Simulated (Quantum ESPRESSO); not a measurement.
A self-consistent single point of Mg14SiBi (Amm2, 16 atoms in the cell) with Quantum ESPRESSO.

Level of theory: PBEsol, PseudoDojo fully relativistic norm-conserving (PBESOL) pseudopotentials (plane waves; Quantum ESPRESSO). Spin–orbit coupling is off: the input sets neither `noncolin` nor `lspinorb`, so the fully relativistic files alone don't bring it in.

```xyz
16
Lattice="10.4559 0.0000 0.0000 0.0000 3.3454 5.5283 0.0000 -3.3454 5.5283" Properties=species:S:1:pos:R:3 pbc="T T T"
Mg     0.0000     0.0000     1.8246
Mg     0.0000     0.0000     7.3457
Mg     5.2280    -1.6773     4.5881
Mg     5.2280     1.6773     4.5881
Mg     0.0000    -1.6657     4.6012
Mg     0.0000     1.6657     4.6012
Mg     2.6274    -1.7248     6.4627
Mg     7.8285     1.7248     6.4627
Mg     7.8285    -1.7248     6.4627
Mg     2.6274     1.7248     6.4627
Mg     2.6656     0.0000     3.6600
Mg     7.7903     0.0000     3.6600
Mg     2.5631     0.0000     9.2380
Mg     7.8929     0.0000     9.2380
Si     5.2280     0.0000     1.8700
Bi     5.2280     0.0000     7.3876
```

Reference input (self-consistent single point, DFT, PBEsol, plane waves, SSSP 1.1.2 efficiency (PBE) pseudopotentials): ecutwfc = 50 Ry; ecutrho = 400 Ry; occupations = smearing; smearing = methfessel-paxton; degauss = 0.019992 Ry; input_dft = pbesol; K_POINTS = automatic 2 5 5 1 1 1; conv_thr = 1e-10 Ry. This run's input differs from it in these lines:

```diff
@@ -12,4 +12,3 @@
  ntyp = 3
- ecutwfc = 50
- ecutrho = 400
+ ecutwfc = 85
  occupations = 'smearing'
@@ -17,3 +16,2 @@
  degauss = 0.019992
- input_dft = 'pbesol'
 /
@@ -23,5 +21,5 @@
 ATOMIC_SPECIES
-Mg    24.3050  Mg.pbe-n-kjpaw_psl.0.3.0.UPF
-Si    28.0850  Si.pbe-n-rrkjus_psl.1.0.0.UPF
-Bi   208.9804  Bi_pbe_v1.uspp.F.UPF
+Mg    24.3050  Mg.upf
+Si    28.0850  Si.upf
+Bi   208.9804  Bi.upf
 ATOMIC_POSITIONS crystal
```

Output, abridged:

```
     Self-consistent Calculation

     iteration #  1     ecut=    85.00 Ry     beta= 0.70

     Threshold (ethr) on eigenvalues was too large:
     Diagonalizing with lowered threshold

     total energy              =   -1831.76993986 Ry
     estimated scf accuracy    <       0.21412907 Ry

     iteration #  2     ecut=    85.00 Ry     beta= 0.70

     total energy              =   -1831.55014202 Ry
     estimated scf accuracy    <       2.83404642 Ry

     iteration #  3     ecut=    85.00 Ry     beta= 0.70

     total energy              =   -1831.82784973 Ry
     estimated scf accuracy    <       0.29548569 Ry

   [... 8 blocks of this kind left out ...]

     iteration # 12     ecut=    85.00 Ry     beta= 0.70

     total energy              =   -1831.86698282 Ry
     estimated scf accuracy    <          1.3E-10 Ry

     iteration # 13     ecut=    85.00 Ry     beta= 0.70
     End of self-consistent calculation

     the Fermi energy is     5.8476 ev

!    total energy              =   -1831.86698282 Ry
     estimated scf accuracy    <          3.1E-11 Ry
     smearing contrib. (-TS)   =      -0.00302641 Ry
     internal energy E=F+TS    =   -1831.86395642 Ry

     convergence has been achieved in  13 iterations

     Forces acting on atoms (cartesian axes, Ry/au):

     atom    1 type  1   force =     0.00000000    0.00000000    0.00101172
     atom    2 type  1   force =     0.00000000    0.00000000   -0.00028732
     atom    3 type  1   force =     0.00000000   -0.00003042   -0.00036882
     atom    4 type  1   force =     0.00000000    0.00003042   -0.00036882
     atom    5 type  1   force =     0.00000000    0.00125437   -0.00145952
   [... lines left out ...]

     Total force =     0.015481     Total SCF correction =     0.000029

          total   stress  (Ry/bohr**3)                   (kbar)     P=      -27.45
  -0.00021799   0.00000000   0.00000000          -32.07        0.00        0.00
   0.00000000  -0.00018305   0.00000000            0.00      -26.93        0.00
   0.00000000   0.00000000  -0.00015877            0.00        0.00      -23.36

   JOB DONE.
```

The run converged in 13 iterations. Against the reference run the pressure hardly changes (-2.77 to -2.75 GPa) and the largest force hardly changes (0.165 to 0.170 eV/Å).

The starting cell comes from a database of computed structures (which also holds hypothetical and non-ambient phases and stackings), without a prior relaxation at this level. Its lattice was rescaled by a random factor within 2.5 % of one.

Cost on one core of a shared machine: roughly 9 min.
